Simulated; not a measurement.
MnNi (P4/mmm, No. 123; start mp-1221603), treated with PBEsol (plane waves, PAW).

Run with plane-wave cutoff 500 eV, 20×20×16 k mesh (along the axes of the cell as run), Fermi–Dirac smearing 0.1 eV, spin-polarised start, scalar-relativistic PAW data made under PBE.

Cell (relaxed at this level):

```cif
data_MnNi
_chemical_formula_sum 'Mn1 Ni1'
_space_group_name_H-M_alt 'P 1'
_space_group_IT_number 1
_cell_length_a 2.86801
_cell_length_b 2.86801
_cell_length_c 2.86913
_cell_angle_alpha 90.000
_cell_angle_beta 90.000
_cell_angle_gamma 90.000
loop_
_space_group_symop_operation_xyz
  'x, y, z'
loop_
_atom_site_label
_atom_site_type_symbol
_atom_site_fract_x
_atom_site_fract_y
_atom_site_fract_z
_atom_site_occupancy
Mn1 Mn 0.00000 0.00000 0.00000 1
Ni1 Ni 0.50000 0.50000 0.50000 1
```

Q: What does this level give for the magnetic moment (largest site, within a sphere)?

A: 
* **magnetic moment (largest site, within a sphere)**: 3.32 μB

The run finds no gap.

Note: the order run is ferromagnetic (Mn and Ni moments parallel), which was assumed, not searched for, whereas real MnNi is an antiferromagnet at room temperature, an order that this one-formula cell can't hold; the cell relaxed to a nearly cubic, CsCl-type structure, whereas the room-temperature phase is clearly tetragonal (L1₀); the relaxation could not lower the start's symmetry, so the cell can be a saddle point above a distorted one.

Moments are spin moments.

Computed values are for the static lattice.

A start named mp-… is a Materials Project structure, which can be a computed phase never made.
